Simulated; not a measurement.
A self-consistent single point of InSe (R3m, 4 atoms in the cell) with the unnamed code.

Computed with PBEsol, default PAW files made with PBE (plane waves; the unnamed code).

The change in words: lattice scaled by 0.98; basis.ecutrho_ratio: default → 3. Reference geometry:
```yaml
crystal:
  lattice:
    - [2.01323, 1.16234, 8.56548]
    - [-2.01323, 1.16234, 8.56548]
    - [0.00000, -2.32468, 8.56548]
  atoms:
    - { symbol: In, position: [0.11230, 0.11230, 0.11230] }
    - { symbol: In, position: [0.00183, 0.00183, 0.00183] }
    - { symbol: Se, position: [0.61971, 0.61971, 0.61971] }
    - { symbol: Se, position: [0.82581, 0.82581, 0.82581] }
```

Reference input (self-consistent single point, DFT, PBEsol, plane waves, default PAW files made with PBE): basis.ecutwfc = 420 eV; kpoints.mp_grid.grid = 5 5 5; hamiltonian.xc = pbesol; hamiltonian.pseudopotentials = {kind: paw} (the program's default PAW files); scf.occupations.method = fixed. This run's input differs from it in these lines:

Unnamed-code input:
```diff
@@ -2,5 +2,5 @@
   lattice:
-    - [2.01322800, 1.16233800, 8.56548000]
-    - [-2.01322800, 1.16233800, 8.56548000]
-    - [0.00000000, -2.32467600, 8.56548000]
+    - [1.97296300, 1.13909100, 8.39417000]
+    - [-1.97296300, 1.13909100, 8.39417000]
+    - [0.00000000, -2.27818200, 8.39417000]
   atoms:
@@ -12,2 +12,3 @@
   ecutwfc: 420.0
+  ecutrho_ratio: 3
 kpoints:
```

Output, abridged:

```
SCF iter   1: F=—  HF=-21901.049025 eV  |F-HF|=—  |Δ(HF+E_count)|=         —  Δρ=4.42e-3  dr2=5.12e-2  ethr=1.77e-3  ⟨swp⟩=4.9  Hψ=2445  notcnv=0  defer=76
all-band conjugate gradients solve this SCF's bands
preconditioner: auto → Resta (q_TF=auto, 2.441 Å⁻¹)
SCF iter   2: F=—  HF=-21901.037145 eV  |F-HF|=—  |Δ(HF+E_count)|=   1.19e-2  Δρ=1.46e-3  dr2=2.55e-3  ethr=8.83e-5  ⟨swp⟩=2.0  Hψ=875  notcnv=0  defer=76
   [... lines left out ...]
SCF iter   4: F=—  HF=-21901.036888 eV  |F-HF|=—  |Δ(HF+E_count)|=   6.44e-5  Δρ=1.88e-4  dr2=4.83e-5  ethr=8.67e-7  ⟨swp⟩=2.0  Hψ=811  notcnv=0  defer=76
SCF iter   5: F=—  HF=-21901.036914 eV  |F-HF|=—  |Δ(HF+E_count)|=   2.64e-5  Δρ=4.54e-5  dr2=3.15e-6  ethr=8.33e-8  ⟨swp⟩=2.0  Hψ=1193  notcnv=0  defer=23
SCF iter   6: F=—  HF=-21901.036915 eV  |F-HF|=—  |Δ(HF+E_count)|=   1.13e-6  Δρ=2.13e-5  dr2=5.08e-7  ethr=5.44e-9  ⟨swp⟩=2.0  Hψ=1193  notcnv=0  defer=23
SCF iter   7: F=-21901.036916 eV  HF=-21901.036916 eV  |F-HF|=1.89e-8  |Δ(HF+E_count)|=   6.47e-7  Δρ=4.42e-6  dr2=2.53e-8  ethr=1.72e-10  ⟨swp⟩=11.1  Hψ=3475  notcnv=0
SCF 1 converged in 7 iterations: F = -21901.036916 eV  dr2 = 2.53e-8
Free energy (F): -21901.036916 eV
Internal energy: -21901.036916 eV  (E = F + TS)
E sigma→0 (E₀):  -21901.036916 eV
Fermi energy:    7.352633 eV
--- Forces (eV/Å), atoms counted from 1 ---
  atom   1  In     0.00000000     0.00000000    -0.92629790
  atom   2  In     0.00000000    -0.00000000     0.60400917
  atom   3  Se     0.00000000     0.00000000    -0.60598383
  atom   4  Se     0.00000000    -0.00000000     0.92828821
--- Stress (GPa, compression-positive) ---
        4.173439       0.000000       0.000000
        0.000000       4.173439      -0.000000
        0.000000      -0.000000       2.550415
  P = ⅓ Tr σ = 3.6324 GPa (36.324 kbar)
  The stress holds the Pulay correction, which leaves out the density cutoff's part. Without it, at fixed plane waves, as pw.x and ABINIT print it …
settings of this run that can trade accuracy for cost: basis.ecutrho_ratio < 4. Do not mix this run's numbers with those of runs without the same settings …
```

The run converged in 7 iterations. Against the reference run the free energy rises by 20.1 meV/atom, the pressure goes from 0.20 to 3.63 GPa, the largest force goes from 0.641 to 0.928 eV/Å and the gap on the mesh goes from 0.828 to 0.956 eV. The full log also holds: “WARN basis.ecutrho_ratio = 3 (ecutrho = 1260 eV) is below the records' recommended cutoff”.

The starting cell comes from a database of computed structures (which also holds hypothetical and non-ambient phases and stackings), without a prior relaxation at this level. Its lattice was rescaled by up to half a per cent. One atom was moved a little off its site on purpose. For this run, on top of that: lattice scaled by 0.98. The unnamed code's pressure includes its estimate of the finite-basis (Pulay) stress. The cutoff lies below the one recommended for these files.
